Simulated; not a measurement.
**TiN, response to strain**

Start from TiN in the rock salt structure (space group Fm-3m, No. 225; relaxed with 0.1 eV smearing).

```
TiN
1.0
    0.00000     2.12370     2.12370
    2.12370     0.00000     2.12370
    2.12370     2.12370     0.00000
N Ti
1 1
Cartesian
  0.00000   0.00000   0.00000
  2.12370   2.12370   2.12370
```

Strains are applied to the cell and any free atomic positions relax.

Method: Kohn–Sham DFT with the PBE functional, run with PAW and 420 eV plane waves, no spin-orbit coupling, earlier PAW set.

| isotropic strain (%) | pressure (GPa) |
|---|---|
| -5.31 | 64.0 |
| -4.85 | ? |
| -4.26 | 47.6 |
| -1.15 | 10.3 |
| 0 | 0.0 |

Fit P = P₀ − Bδ + Cδ² with δ = (1 + ε)³ − 1 to the rows shown and predict the withheld row.

Least squares on the printed values gives P₀ = 0.1 GPa, B = 253 GPa, C = 1120 GPa (largest residual 0.3 GPa); this predicts 56.7 GPa, and the run gives 56.5 GPa, 0.2 lower.

Whether these cells are dynamically stable was not tested. All final runs are without spin polarisation. An odd electron count without spin: TiN.
